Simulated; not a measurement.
Ni on the 1x1 (110) surface of zinc-blende InP (cut with top plane In + P), one in a 2x1 cell, energies for each (50.2 Å²). Energies are against an atom of fcc Ni, ferromagnetic, without zero-point or thermal terms; each row is named by its start.

Host crystal: zinc-blende InP, with a band gap (PBE, scalar-relativistic without spin-orbit coupling).

The numbers are results of PBE (plane waves to 420 eV, PAW), not measurements.

Model: 21-atom slab, 8.9 Å thick at the start under the adsorbate (thin: gaps and levels are the slab's own), 3x4x1 mesh, Fermi-Dirac 0.01 eV, dipole correction, 8 atoms held, the rest relaxed; each run with such symmetry as its start has; spin-polarised, no spin-orbit, no U, no dispersion correction.

A negative adsorption energy means that the adsorbate is more stable on the surface than in its reference. Starts that drift may end in the same place. Heights count from the host atoms within 0.3 Å of the top one. Moments of ungapped slabs depend on the mesh.

| starting site | E_ads (eV) | height (Å) | nearest host atom (Å) | bonded to | change of the vacuum step (eV) | lateral drift (Å) | moment (μB) |
|---|---|---|---|---|---|---|---|
| top P | 1.75 | 0.64 | P 2.04 | 2 In + P | -0.20 | 1.7 | 0.0 |
| top In | 1.49 | 0.85 | P 2.16 | In + 2 P | -0.19 | 1.5 | 0.2 |
| hollow In-In-P-P (the adsorbate ended below the top plane of the host) | 1.22 | -0.97 | P 2.32 | 3 In + 3 P | 0.05 | 0.1 | 0.0 |
| hollow beside P | 1.75 | 0.64 | P 2.04 | 2 In + P | -0.20 | 0.4 | 0.0 |
| bridge In-P (span 5.2 Å) (the adsorbate ended below the top plane of the host) | 0.94 | -0.80 | P 2.25 | 4 In + 3 P | 0.13 | 1.5 | 0.2 |
